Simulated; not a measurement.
An input (r2SCAN+rVV10 (PAW, no spin-orbit coupling), earlier PAW set):

Input:
```yaml
crystal:
  lattice:
    - [3.3019830625, 0, 0]
    - [-1.6509915313, 2.859601215, 0]
    - [0, 0, 14.2608597207]
  atoms:
    - { symbol: Se, position: [0, 0, 0.133755762] }
    - { symbol: Mo, position: [0.3333333333, 0.6666666667, 0.25] }
    - { symbol: Se, position: [0, 0, 0.366244238] }
    - { symbol: Se, position: [0, 0, 0.633755762] }
    - { symbol: Mo, position: [0.6666666667, 0.3333333333, 0.75] }
    - { symbol: Se, position: [0, 0, 0.866244238] }
basis: { ecutwfc: 500, ecutrho_ratio: 4, xc_grid: 4, fft_grid_basis: typed }
kpoints: { mp_grid: { grid: [11, 11, 3] } }
hamiltonian:
  xc: r2scan
  dispersion: rvv10
  pseudopotentials: { paw: { folder: ./paw }, kind: paw }
scf: { occupations: { method: fermi_dirac, width: 0.05 }, convergence: { dr2_threshold: 0.0000000006 } }
output: { forces: true, stress: true }
checkpoint: { write: state.ck, write_every: 1000 }
```

### Question
Which symmetry and how many k-points will the program report, and about how many plane waves at Γ?

### Answer
Space group P63/mmc (ITA 194) with 24 operations, k-points 32 of 363, and 3389 plane waves at Γ.

Whether these cells are dynamically stable was not tested. The cell was made from MoSe2 in the 2H-MoS2 type structure (space group P6_3/mmc, No. 194; layered, stacked along the Cartesian z axis) by this change: the layers are restacked (two layers a cell, second turned by 180° and shifted by a/√3 one way, start P6_3/mmc; a/√3 is a third of the long diagonal of a hexagonal layer's cell, and shifts in brackets are in units of the in-plane vectors) and relaxed.
